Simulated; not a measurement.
**(Mg,Cd)S: CdMgS$_{2}$**

A 16-atom cell of (Mg,Cd)S started in the rock salt structure, site fractions Mg 0.500, Cd 0.500, short-range order 0.00 among the nearest mixed sites of the first mixed sublattice (0 is random, a negative value favours unlike neighbours), space group Fd-3m at the end, an ordered arrangement that its symmetry holds.

All values below come from PBE (plane waves to 420 eV, PAW). Spin–orbit coupling is left out; PBE gaps are too small against experiment. Its k-point mesh 4×4×4, Fermi–Dirac width 0.01 eV.

The volume per atom comes out as 19.37 Å³. The Mg–S bonds (within 1.22 times the sum of covalent radii) is 2.640 Å on average, from 2.640 to 2.640 (24), the Cd–S bonds (within 1.22 times the sum of covalent radii) is 2.733 Å on average, from 2.733 to 2.733 (24) and the PBE gap over the mesh and listed points off it is 1.44 eV.

```
CELL_PARAMETERS angstrom
      0.00000     5.37139     5.37139
      5.37139     0.00000     5.37139
      5.37139     5.37139     0.00000
ATOMIC_POSITIONS crystal
  Mg 0.00000 0.00000 0.00000
  Cd 0.00000 0.00000 0.50000
  Mg 0.00000 0.50000 0.00000
  Mg 0.00000 0.50000 0.50000
  Cd 0.50000 0.00000 0.00000
  Cd 0.50000 0.00000 0.50000
  Mg 0.50000 0.50000 0.00000
  Cd 0.50000 0.50000 0.50000
  S  0.24570 0.26291 0.24570
  S  0.23709 0.25430 0.75430
  S  0.24570 0.74570 0.24570
  S  0.24570 0.74570 0.76291
  S  0.75430 0.25430 0.23709
  S  0.75430 0.25430 0.75430
  S  0.76291 0.74570 0.24570
  S  0.75430 0.73709 0.75430
```
